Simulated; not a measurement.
Terminations of the (100) face of tetragonal CuAl2 against the chemical potential of Cu. Δμ(Cu) runs from -0.48 eV (Al-rich) to 0 (Cu-rich), a span set by the bulk's formation energy alone; reservoirs: fcc Al, fcc Cu. Compounds richer in Cu, such as CuAl, are left out; they end the range in which CuAl2 is stable before the Cu-rich limit. Values are surface energies in J/m², without vibrational terms. Labels give the top and bottom planes; other terminations than these are not in the comparison.

All values below come from PBE (plane waves to 420 eV, PAW).

Terminations: 2 Al / 2 Al (excess 4 Al); 2 Cu / 2 Cu (excess 2 Cu).

Question: Which termination is lowest at each limit, and at what surface energy?

Answer: Al-rich: 2 Al / 2 Al (excess 4 Al), 1.16 J/m²; Cu-rich: 2 Cu / 2 Cu (excess 2 Cu), 1.31 J/m².
